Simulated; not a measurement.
MD summary: NaCl near 990 K

System: NaCl (rock salt), cell Na32Cl32, with the crystal as the starting point [in the run: it stayed crystalline; mean temperature 1015 K (target 990 K); density 1.75 g/cm³, volume +23 % from the start crystal's].

Calculation: PBE (plane waves, PAW).

- number of atoms: 64
- time step: 2.0 fs; target pressure 0 GPa
- sampled time: 3.1 ps (NVE); in preparation the cell's shape was held
- plane-wave cutoff: 420 eV
- k-points: Γ only
- Fermi-Dirac width: 0.085 eV
- spin: not polarised; no spin-orbit coupling

| Quantity | Result |
|---|---|
| mean temperature | 1015 ± 6 K |
| mean pressure | 0.06 ± 0.03 GPa |
| volume per atom | 27.7 Å³ |
| density | 1.75 g/cm³ |
| first peak of g(Cl-Cl) | 4.15 Å, height 3.1 |
| first peak of g(Cl-Na) | 2.76 Å, height 3.6 |
| first minimum of g(Cl-Na) | near 4.2 Å |
| first peak of g(Na-Na) | 4.15 Å, height 2.5 |
| coordination of Cl (bonds up to Cl-Na 4.18 Å) | 5.99 (6-fold 81 %, 5-fold 9 %, 7-fold 9 %) |
| coordination of Na (bonds up to Cl-Na 4.18 Å) | 5.99 (6-fold 82 %, 5-fold 9 %, 7-fold 8 %) |
| Cl-Na-Cl angle | mean 104°, spread 31°, most frequent near 88° |
| Na-Cl-Na angle | mean 104°, spread 31°, most frequent near 88° |
| state | no diffusion is seen within 3.1 ps, and the crystal keeps its order |
| mean vibrational (phonon) frequency | 3.8 THz |
| list of vibrational (phonon) peaks (above a quarter of the tallest; of peaks within two resolution widths the taller alone) | 2.7, 4.9 THz (resolution 0.7 THz) |
| Kohn-Sham gap at the supercell's Γ point, along the run | mean 3.43 eV, spread 0.22, from 2.80 to 3.86 eV |

Preparation at the same level, by Langevin dynamics: warm 0.08 ps from 1980 K down to 990 K; settle 0.91 ps at 990 K, volume free; hold 0.13 ps at 990 K. A crystal that survives a few picoseconds in a small periodic cell needn't be the stable phase at this temperature. On the run's last frame a denser k-mesh moved the forces by 0.001 eV/Å rms, the static pressure by -0.01 GPa and the free energy by -1 meV/atom, which is about how far such values are converged in k-points alone. Warnings of the run: stress scf threshold loose, symmetry auto disabled.

The cell is small and the run short, so the averages carry size and sampling errors.
